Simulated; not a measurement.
Input and output of a self-consistent single point for CrFe3 (Pm-3m, 4 atoms in the cell) (unnamed code)

Computed with LDA (PW92), PAW files made with PBE (plane waves; the unnamed code).

Input:

Unnamed-code input:
```yaml
crystal:
  lattice:
    - [3.478850, 0.000000, 0.000000]
    - [0.000000, 3.478850, 0.000000]
    - [0.000000, 0.000000, 3.478850]
  atoms:
    - { symbol: Cr, position: [0.000000, 0.000000, 0.000000], spin: 3.0 }
    - { symbol: Fe, position: [0.000000, 0.500000, 0.500000], spin: 4.0 }
    - { symbol: Fe, position: [0.500000, 0.000000, 0.500000], spin: 4.0 }
    - { symbol: Fe, position: [0.500000, 0.500000, 0.000000], spin: 4.0 }
basis:
  ecutwfc: 30.9 Ry
kpoints:
  mp_grid:
    grid: [9, 9, 9]
hamiltonian:
  xc: lda
  pseudopotentials:
    paw: { folder: ./paw }
    kind: paw
magnetization:
  spin_polarized: true
scf:
  occupations:
    method: fermi_dirac
    width: 0.0073 Ry
output:
  forces: true
  eigenvalues: true
  stress: true
```

Output (repeated stretches shortened):

```
WARN dft: RAYON_NUM_THREADS=1 ignored (pool sized by the plan → 1); use --threads N
Pseudopotentials: kind: paw
Pseudopotential: Cr, paw, valence charge 14
Pseudopotential: Fe, paw, valence charge 16
Crystal: 4 atoms, lattice volume = 42.102 Å³
Basis set: ecut = 420.4159175005146 eV, 799 PW (Γ)
Bands: 47, of which v1, the nominal top of the filled ones, is band 31 counted from 1 (30 counted from 0)
Symmetry: 48 space group operations
Space group: Pm-3m (ITA 221), of the structure as read, at distance tolerance 3.5e-5 Å
Magnetic group: BNS 221.92 (UNI 1594), of the structure as read, at distance tolerance 3.5e-5 Å
k-points: 35 of 729
PAW frozen core: Cr, regenerated for the run's functional, and the local potential with it
PAW frozen core: Fe, regenerated for the run's functional, and the local potential with it
Initial density: superposition of atomic densities (chi_scale 0.1, normalization cell)
Starting moments: Σ|m| = 15 μB on 4 of 4 sites
Initial wavefunctions: pseudopotential atomic-orbital guess
Eigensolver: davidson
Functional: x = slater, c = lda
SCF iter   1: F=—  HF=-16592.917948 eV  |F-HF|=—  |Δ(HF+E_count)|=         —  Δρ=4.32e-1 (↑4.32e-1 ↓2.59e-1)  dr2=1.63e1  dr2_m=4.44e1  M=2.156 μB ∫|m|=2.788 μB  β_m=0.30  ethr=3.10e-3  ⟨swp⟩=5.1  Hψ=10503  notcnv=0  defer=60
Mixer restart at iter 1: flushing history
all-band conjugate gradients solve this SCF's bands
preconditioner: auto → Kerker (q_TF=auto, 2.910 Å⁻¹)
spin=Collinear: Kerker preconditioning applied to the charge; magnetization (m = ρ↑ − ρ↓) channel mixes plain (no charge-response kernel on spin).
SCF iter   2: F=—  HF=-16584.515346 eV  |F-HF|=—  |Δ(HF+E_count)|=    8.40e0  Δρ=2.62e-1 (↑2.62e-1 ↓2.00e-1)  dr2=5.48e0  dr2_m=1.99e1  M=2.367 μB ∫|m|=3.380 μB  β_m=0.56  ethr=3.10e-3  ⟨swp⟩=3.0  Hψ=6892  notcnv=0  defer=262
SCF iter   3: F=—  HF=-16583.755688 eV  |F-HF|=—  |Δ(HF+E_count)|=   7.60e-1  Δρ=9.18e-2 (↑9.18e-2 ↓4.81e-2)  dr2=1.21e0  dr2_m=1.53e0  M=1.634 μB ∫|m|=3.176 μB  β_m=0.54  ethr=3.10e-3  ⟨swp⟩=3.1  Hψ=6967  notcnv=0  defer=250
SCF iter   4: F=—  HF=-16583.119053 eV  |F-HF|=—  |Δ(HF+E_count)|=   6.37e-1  Δρ=1.83e-2 (↑8.46e-3 ↓1.83e-2)  dr2=2.03e-1  dr2_m=3.12e-2  M=1.712 μB ∫|m|=3.488 μB  β_m=0.62  ethr=1.95e-3  ⟨swp⟩=3.2  Hψ=6551  notcnv=0  defer=246
SCF iter   5: F=—  HF=-16583.156892 eV  |F-HF|=—  |Δ(HF+E_count)|=   3.78e-2  Δρ=6.77e-3 (↑5.68e-3 ↓6.77e-3)  dr2=4.84e-2  dr2_m=4.02e-4  M=1.584 μB ∫|m|=3.405 μB  β_m=0.74  ethr=3.27e-4  ⟨swp⟩=2.1  Hψ=4615  notcnv=0  defer=246
SCF iter   6: F=—  HF=-16583.184982 eV  |F-HF|=—  |Δ(HF+E_count)|=   2.81e-2  Δρ=7.47e-3 (↑7.47e-3 ↓2.03e-3)  dr2=3.92e-2  dr2_m=3.20e-3  M=1.539 μB ∫|m|=3.305 μB  β_m=0.87  ethr=7.80e-5  ⟨swp⟩=2.0  Hψ=5453  notcnv=0  defer=246
SCF iter   7: F=—  HF=-16583.184584 eV  |F-HF|=—  |Δ(HF+E_count)|=   3.99e-4  Δρ=1.45e-3 (↑5.14e-4 ↓1.45e-3)  dr2=3.87e-4  dr2_m=3.55e-4  M=1.564 μB ∫|m|=3.280 μB  β_m=0.94  ethr=6.32e-5  ⟨swp⟩=2.2  Hψ=4748  notcnv=0  defer=250
SCF iter   8: F=—  HF=-16583.184908 eV  |F-HF|=—  |Δ(HF+E_count)|=   3.24e-4  Δρ=1.84e-3 (↑5.84e-4 ↓1.84e-3)  dr2=9.12e-4  dr2_m=5.08e-4  M=1.546 μB ∫|m|=3.228 μB  β_m=0.94  ethr=6.25e-7  ⟨swp⟩=2.0  Hψ=5368  notcnv=0  defer=248
SCF iter   9: F=—  HF=-16583.184930 eV  |F-HF|=—  |Δ(HF+E_count)|=   2.18e-5  Δρ=8.60e-4 (↑7.65e-4 ↓8.60e-4)  dr2=3.58e-4  dr2_m=1.35e-4  M=1.537 μB ∫|m|=3.206 μB  β_m=0.97  ethr=6.25e-7  ⟨swp⟩=2.0  Hψ=4220  notcnv=0  defer=246
SCF iter  10: F=—  HF=-16583.184895 eV  |F-HF|=—  |Δ(HF+E_count)|=   3.42e-5  Δρ=2.70e-4 (↑2.70e-4 ↓1.66e-4)  dr2=5.52e-6  dr2_m=1.82e-5  M=1.541 μB ∫|m|=3.223 μB  β_m=0.83  ethr=5.77e-7  ⟨swp⟩=2.1  Hψ=4265  notcnv=0  defer=246
SCF iter  11: F=—  HF=-16583.184894 eV  |F-HF|=—  |Δ(HF+E_count)|=   1.51e-6  Δρ=6.85e-5 (↑6.85e-5 ↓3.27e-5)  dr2=1.04e-6  dr2_m=9.08e-7  M=1.540 μB ∫|m|=3.219 μB  β_m=0.91  ethr=8.90e-9  ⟨swp⟩=1.7  Hψ=3794  notcnv=0  defer=246
SCF iter  12: F=—  HF=-16583.184894 eV  |F-HF|=—  |Δ(HF+E_count)|=   2.10e-7  Δρ=1.49e-5 (↑1.00e-5 ↓1.49e-5)  dr2=2.96e-7  dr2_m=3.07e-9  M=1.540 μB ∫|m|=3.217 μB  β_m=0.95  ethr=1.68e-9  ⟨swp⟩=1.5  Hψ=3788  notcnv=0  defer=246
SCF iter  13: F=—  HF=-16583.184894 eV  |F-HF|=—  |Δ(HF+E_count)|=   1.83e-8  Δρ=8.28e-6 (↑8.28e-6 ↓3.85e-6)  dr2=5.48e-8  dr2_m=2.66e-9  M=1.540 μB ∫|m|=3.216 μB  β_m=0.81  ethr=4.77e-10  ⟨swp⟩=2.3  Hψ=4713  notcnv=0  defer=246
SCF iter  14: F=-16583.184894 eV  HF=-16583.184894 eV  |F-HF|=4.02e-9  |Δ(HF+E_count)|=   7.17e-9  Δρ=1.82e-6 (↑1.82e-6 ↓1.20e-6)  dr2=3.93e-9  dr2_m=4.29e-11  M=1.540 μB ∫|m|=3.217 μB  ethr=8.84e-11  ⟨swp⟩=7.6  Hψ=12729  notcnv=0
SCF 1 converged in 14 iterations: F = -16583.184894 eV  dr2 = 3.93e-9
WARN: the starting moments were not kept: 1 of 4 ended reversed and 3 kept their direction, counting a site from 0.1 of the cell's largest site moment …
SCF converged after 14 iterations
Magnetization: 1.5397 μB (31.7699 up, 30.2301 down)
Absolute magnetization: 3.2165 μB (∫|ρ↑−ρ↓|, with the PAW one-centre terms)
Spin contamination: 0.3090 ħ² per cell (⟨S²⟩ above its minimum at these occupations)
Per-site moments (μB) at R_I (Å): [(-0.7561273304400439, 1.0147163506139636), (0.7796052625052491, 1.0147163506139636), (0.7796052625052499, 1.0147163506139636), (0.7796052625052493, 1.0147163506139636)]
Free energy (F): -16583.184894 eV
Harris-Foulkes:  -16583.184894 eV  (|F-HF|=4.02e-9)
Internal energy: -16583.030222 eV  (E = F + TS)
E sigma→0 (E₀):  -16583.107558 eV
Entropy (-TS):   -0.154673 eV (-38.668 meV/atom)
Fermi energy:    20.080439 eV
--- Per-component energies (eV) ---
  E_band       = -691.681542
  E_kinetic    = 1308.113162
  E_local      = -7111.757321  (includes V_loc(G=0)·N_el)
  E_nonlocal   = 918.928531
  E_hartree    = 3006.937450
  E_xc         = -450.637915
  E_vxc        = -580.434225  (∫ρ·V_xc dr)
  E_paw        = -5123.423054  (= ΣΔE_a)
  E_vpaw       = -1240.401882  (= ΣTr[D̂ρ^β])
  E_aug_tail   = -0.001820  (compensation charges beyond the density's cutoff)
  E_ewald      = -9132.758988
  E_core_change = 1.569734  (= ΣΔE_core)
  E_smearing   = -0.154673  (= −TS)
  E_closure    = 0.000000  (closes the sum)
  Σ components = -16583.184894   (vs F -16583.184894, Δ=0.00e0)
--- Forces (eV/Å), atoms counted from 1 ---
  atom   1  Cr    -0.00000000     0.00000000     0.00000000
   [... zero for the other atoms too ...]
  max |Σ_I F_I| component: 1.30e-28 eV/Å
--- Stress (GPa, compression-positive) ---
      -14.286701       0.000000      -0.000000
       -0.000000     -14.286701       0.000000
        0.000000       0.000000     -14.286701
  P = ⅓ Tr σ = -14.2867 GPa (-142.867 kbar)
  The stress holds the Pulay correction. Without it, at fixed plane waves, as pw.x and ABINIT print it: P = -14.4050 GPa
--- Band table (eV; the first three rows and the last of 70) ---
  k-point 0 ↑: bands = ["-66.5980", "-66.4905", "-66.4905", "-50.5928", "-33.1876", "-33.1876", "-33.1876", "-32.9470", "-32.9470", "-32.9470", "-32.8148", "-32.8148", "-32.8148", "-22.2919", "-22.2919", "-22.2919", "11.4520", "15.0202", "15.0202", [...]
  k-point 1 ↑: bands = ["-66.5951", "-66.4933", "-66.4904", "-50.5928", "-33.1809", "-33.1809", "-33.1768", "-32.9490", "-32.9490", "-32.9477", "-32.8265", "-32.8193", "-32.8193", "-22.2958", "-22.2925", "-22.2925", "11.6273", "15.0825", "15.1340", [...]
  k-point 2 ↑: bands = ["-66.5868", "-66.5014", "-66.4904", "-50.5928", "-33.1626", "-33.1626", "-33.1457", "-32.9555", "-32.9555", "-32.9496", "-32.8599", "-32.8308", "-32.8308", "-22.3055", "-22.2942", "-22.2942", "12.1379", "15.1905", "15.4504", [...]
  k-point 34 ↓: bands = ["-65.6564", "-65.6530", "-65.6530", "-51.3768", "-32.4486", "-32.3236", "-32.3232", "-32.3232", "-31.9904", "-31.9904", "-31.9878", "-31.9645", "-31.9645", "-23.0674", "-23.0659", "-23.0659", "15.3196", "15.4074", "15.4074", [...]
```

The run converged in 14 iterations.

The starting cell comes from a database of computed structures (which also holds hypothetical and non-ambient phases and stackings), without a prior relaxation at this level. Its lattice was rescaled by a random factor within 2.5 % of one. The moments shrank to a small part of their start, a low-spin state that need not be the lowest. The program warned that a starting moment was not kept. With a pressure of about -14 GPa the cell is away from its equilibrium volume at this level. The unnamed code's pressure includes its estimate of the finite-basis (Pulay) stress.
